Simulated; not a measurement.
Time series of an NVE run of composition Si15Sb, cell Si60Sb4, brought to this temperature after a much hotter stage, at a temperature that wasn't checked against the liquidus, so perhaps supercooled [in the run: nearly all atoms moved away from where they started; density 2.90 g/cm³]. Calculation: PBE (plane waves, PAW). Free energies are counted from the first row's. On the run's last frame a denser k-mesh moved the forces by 0.108 eV/Å rms, the static pressure by 0.15 GPa and the free energy by 3 meV/atom, which is about how far such values are converged.

```json
[
 {"t (fs)": "0.0", "F − F0 (eV)": "0.000", "E_kin (eV)": "13.412", "P (GPa)": "-0.02"},
 {"t (fs)": "96.0", "F − F0 (eV)": "-0.458", "E_kin (eV)": "13.871", "P (GPa)": "-0.15"},
 {"t (fs)": "192.0", "F − F0 (eV)": "0.380", "E_kin (eV)": "13.033", "P (GPa)": "0.28"},
 {"t (fs)": "288.0", "F − F0 (eV)": "0.658", "E_kin (eV)": "12.755", "P (GPa)": "0.66"},
 {"t (fs)": "384.0", "F − F0 (eV)": "1.584", "E_kin (eV)": "11.835", "P (GPa)": "-0.43"},
 {"t (fs)": "480.0", "F − F0 (eV)": "1.230", "E_kin (eV)": "12.185", "P (GPa)": "-0.74"},
 {"t (fs)": "576.0", "F − F0 (eV)": "1.845", "E_kin (eV)": "11.564", "P (GPa)": "1.33"},
 {"t (fs)": "672.0", "F − F0 (eV)": "1.009", "E_kin (eV)": "12.407", "P (GPa)": "0.10"},
 {"t (fs)": "768.0", "F − F0 (eV)": "0.826", "E_kin (eV)": "12.587", "P (GPa)": "0.13"},
 {"t (fs)": "864.0", "F − F0 (eV)": "1.986", "E_kin (eV)": "11.430", "P (GPa)": "-0.45"},
 {"t (fs)": "960.0", "F − F0 (eV)": "1.438", "E_kin (eV)": "11.977", "P (GPa)": "0.21"},
 {"t (fs)": "1056.0", "F − F0 (eV)": "0.543", "E_kin (eV)": "12.869", "P (GPa)": "0.35"},
 {"t (fs)": "1152.0", "F − F0 (eV)": "0.258", "E_kin (eV)": "13.156", "P (GPa)": "0.69"},
 {"t (fs)": "1248.0", "F − F0 (eV)": "1.948", "E_kin (eV)": "11.468", "P (GPa)": "0.38"},
 {"t (fs)": "1344.0", "F − F0 (eV)": "1.841", "E_kin (eV)": "11.574", "P (GPa)": "-0.43"},
 {"t (fs)": "1440.0", "F − F0 (eV)": "1.298", "E_kin (eV)": "12.113", "P (GPa)": "1.12"},
 {"t (fs)": "1536.0", "F − F0 (eV)": "-0.731", "E_kin (eV)": "14.142", "P (GPa)": "0.73"},
 {"t (fs)": "1632.0", "F − F0 (eV)": "0.150", "E_kin (eV)": "13.267", "P (GPa)": "0.74"},
 {"t (fs)": "1728.0", "F − F0 (eV)": "0.726", "E_kin (eV)": "12.690", "P (GPa)": "-0.22"},
 {"t (fs)": "1824.0", "F − F0 (eV)": "-0.529", "E_kin (eV)": "13.944", "P (GPa)": "1.11"},
 {"t (fs)": "1920.0", "F − F0 (eV)": "0.326", "E_kin (eV)": "13.087", "P (GPa)": "1.02"},
 {"t (fs)": "2016.0", "F − F0 (eV)": "1.403", "E_kin (eV)": "12.011", "P (GPa)": "0.62"},
 {"t (fs)": "2112.0", "F − F0 (eV)": "1.269", "E_kin (eV)": "12.145", "P (GPa)": "0.04"},
 {"t (fs)": "2208.0", "F − F0 (eV)": "2.180", "E_kin (eV)": "11.234", "P (GPa)": "0.39"},
 {"t (fs)": "2304.0", "F − F0 (eV)": "1.812", "E_kin (eV)": "11.607", "P (GPa)": "1.21"},
 {"t (fs)": "2400.0", "F − F0 (eV)": "0.417", "E_kin (eV)": "12.995", "P (GPa)": "0.71"},
 {"t (fs)": "2496.0", "F − F0 (eV)": "0.473", "E_kin (eV)": "12.943", "P (GPa)": "0.80"},
 {"t (fs)": "2592.0", "F − F0 (eV)": "1.013", "E_kin (eV)": "12.401", "P (GPa)": "-0.40"},
 {"t (fs)": "2688.0", "F − F0 (eV)": "3.167", "E_kin (eV)": "10.251", "P (GPa)": "-0.21"},
 {"t (fs)": "2784.0", "F − F0 (eV)": "1.153", "E_kin (eV)": "12.262", "P (GPa)": "0.72"},
 {"t (fs)": "2880.0", "F − F0 (eV)": "1.421", "E_kin (eV)": "11.996", "P (GPa)": "-0.78"},
 {"t (fs)": "2976.0", "F − F0 (eV)": "-0.268", "E_kin (eV)": "13.680", "P (GPa)": "0.06"},
 {"t (fs)": "3072.0", "F − F0 (eV)": "1.115", "E_kin (eV)": "12.298", "P (GPa)": "0.45"},
 {"t (fs)": "3168.0", "F − F0 (eV)": "0.857", "E_kin (eV)": "12.555", "P (GPa)": "-0.78"},
 {"t (fs)": "3264.0", "F − F0 (eV)": "-0.350", "E_kin (eV)": "13.766", "P (GPa)": "0.34"},
 {"t (fs)": "3360.0", "F − F0 (eV)": "1.577", "E_kin (eV)": "11.836", "P (GPa)": "1.62"},
 {"t (fs)": "3456.0", "F − F0 (eV)": "1.215", "E_kin (eV)": "12.198", "P (GPa)": "0.23"},
 {"t (fs)": "3552.0", "F − F0 (eV)": "1.490", "E_kin (eV)": "11.925", "P (GPa)": "-1.14"},
 {"t (fs)": "3648.0", "F − F0 (eV)": "2.833", "E_kin (eV)": "10.586", "P (GPa)": "-0.07"},
 {"t (fs)": "3744.0", "F − F0 (eV)": "1.734", "E_kin (eV)": "11.682", "P (GPa)": "-0.65"},
 {"t (fs)": "3840.0", "F − F0 (eV)": "1.439", "E_kin (eV)": "11.977", "P (GPa)": "0.24"},
 {"t (fs)": "3936.0", "F − F0 (eV)": "1.474", "E_kin (eV)": "11.946", "P (GPa)": "0.20"},
 {"t (fs)": "4032.0", "F − F0 (eV)": "0.933", "E_kin (eV)": "12.481", "P (GPa)": "1.40"},
 {"t (fs)": "4128.0", "F − F0 (eV)": "1.515", "E_kin (eV)": "11.901", "P (GPa)": "-0.30"},
 {"t (fs)": "4224.0", "F − F0 (eV)": "1.291", "E_kin (eV)": "12.127", "P (GPa)": "-0.55"},
 {"t (fs)": "4320.0", "F − F0 (eV)": "-0.861", "E_kin (eV)": "14.274", "P (GPa)": "-0.08"},
 {"t (fs)": "4416.0", "F − F0 (eV)": "1.253", "E_kin (eV)": "12.161", "P (GPa)": "2.10"},
 {"t (fs)": "4512.0", "F − F0 (eV)": "-0.354", "E_kin (eV)": "13.768", "P (GPa)": "-0.13"},
 {"t (fs)": "4608.0", "F − F0 (eV)": "0.635", "E_kin (eV)": "12.781", "P (GPa)": "-0.81"},
 {"t (fs)": "4704.0", "F − F0 (eV)": "-0.211", "E_kin (eV)": "13.623", "P (GPa)": "2.29"},
 {"t (fs)": "4800.0", "F − F0 (eV)": "1.549", "E_kin (eV)": "11.866", "P (GPa)": "0.64"},
 {"t (fs)": "4896.0", "F − F0 (eV)": "-0.411", "E_kin (eV)": "13.824", "P (GPa)": "0.18"},
 {"t (fs)": "4992.0", "F − F0 (eV)": "-0.823", "E_kin (eV)": "14.233", "P (GPa)": "-0.82"},
 {"t (fs)": "5088.0", "F − F0 (eV)": "2.146", "E_kin (eV)": "11.267", "P (GPa)": "1.49"},
 {"t (fs)": "5184.0", "F − F0 (eV)": "1.673", "E_kin (eV)": "11.745", "P (GPa)": "0.97"},
 {"t (fs)": "5280.0", "F − F0 (eV)": "0.648", "E_kin (eV)": "12.763", "P (GPa)": "0.43"},
 {"t (fs)": "5376.0", "F − F0 (eV)": "-0.251", "E_kin (eV)": "13.660", "P (GPa)": "-0.15"},
 {"t (fs)": "5472.0", "F − F0 (eV)": "1.884", "E_kin (eV)": "11.529", "P (GPa)": "0.25"},
 {"t (fs)": "5568.0", "F − F0 (eV)": "1.100", "E_kin (eV)": "12.319", "P (GPa)": "-0.51"},
 {"t (fs)": "5664.0", "F − F0 (eV)": "0.615", "E_kin (eV)": "12.800", "P (GPa)": "0.28"},
 {"t (fs)": "5760.0", "F − F0 (eV)": "2.226", "E_kin (eV)": "11.191", "P (GPa)": "-0.90"},
 {"t (fs)": "5856.0", "F − F0 (eV)": "1.429", "E_kin (eV)": "11.990", "P (GPa)": "-0.90"},
 {"t (fs)": "5952.0", "F − F0 (eV)": "2.815", "E_kin (eV)": "10.604", "P (GPa)": "0.27"},
 {"t (fs)": "6048.0", "F − F0 (eV)": "1.322", "E_kin (eV)": "12.090", "P (GPa)": "0.78"},
 {"t (fs)": "6144.0", "F − F0 (eV)": "1.423", "E_kin (eV)": "11.993", "P (GPa)": "-0.12"},
 {"t (fs)": "6240.0", "F − F0 (eV)": "-0.554", "E_kin (eV)": "13.968", "P (GPa)": "1.05"},
 {"t (fs)": "6336.0", "F − F0 (eV)": "1.914", "E_kin (eV)": "11.506", "P (GPa)": "0.12"},
 {"t (fs)": "6432.0", "F − F0 (eV)": "1.801", "E_kin (eV)": "11.615", "P (GPa)": "-0.43"},
 {"t (fs)": "6528.0", "F − F0 (eV)": "0.132", "E_kin (eV)": "13.280", "P (GPa)": "-0.74"}
]
```

Q: Estimate the mean temperature and pressure of the run and judge its energy conservation.

A: With 3N − 3 = 189 degrees of freedom, T = 2⟨E_kin⟩/((3N − 3)k_B) = 1521 ± 11 K over all steps; mean pressure 0.20 ± 0.13 GPa; F + E_kin drifts by 0.00 meV/atom per ps, negligible against the kinetic energy.
